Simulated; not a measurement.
# AgBr under a change: biaxial strain −0.36 %, plane normal [001], relaxed out of plane

The reference is AgBr in the rock salt structure (space group Fm-3m, No. 225; a = 5.841 Å). Axes: x, y, z lie along the cube axes.

Perturbation: biaxial strain −0.36 %, plane normal [001], relaxed out of plane (Cartesian); in-plane vectors clamped, the third vector and the atoms free.

Calculations: plane-wave PAW DFT at the PBE level (unnamed code 420 eV), no SOC. Γ-centred 10×10×10 mesh, Fermi–Dirac width 0.05 eV.

| quantity | base | changed | shift |
|---|---|---|---|
| volume per atom | 24.91 Å³ | 24.84 Å³ | -0.07 Å³ |
| space group | Fm-3m (No. 225) | I4/mmm (No. 139) | – |
| shortest interatomic distance | 5.519 bohr | 5.499 bohr | -0.020 bohr |
| energy relative to the base (free energy F) | 0 meV/atom | +0.1 meV/atom | +0.1 meV/atom |
| band gap | 0.69 eV | 0.66 eV | -0.024 eV |
| gap character | – | indirect, N → Γ | – |
| smallest direct gap | 2.44 eV | 2.43 eV | -0.01 eV |
| electron mass | 0.19 mₑ (at Γ) | 0.19 mₑ (at Γ) | – |
| valley order (the lowest conduction-band minima on the path, energy above the VBM, named in the base's zone) | Γ 0.69 eV; X along ⟨100⟩ 1.71 eV | Γ 0.66 eV; X along [100] 1.68 eV; X along [001] 1.69 eV | – |
| out-of-plane strain | – | +0.44 % | – |
| mean in-plane stress (compression positive) | – | +0.2 GPa | – |

Final structure (turned so that z lies along the plane normal):

```xyz
2
Lattice="4.1152 0.0000 0.0000 0.0000 4.1152 0.0000 2.0576 -2.0576 2.9332" Properties=species:S:1:pos:R:3 pbc="T T T"
Br     0.0000     0.0000     0.0000
Ag     2.0576     2.0576     0.0000
```

Cost of the whole job for the changed cell (relaxation, final SCF and bands): roughly 15 core-seconds.

Masses are band curvatures over ±0.01 Å⁻¹ around the edge. Whether these cells are dynamically stable was not tested. Labels are those of the standard path for the cell's own space group.
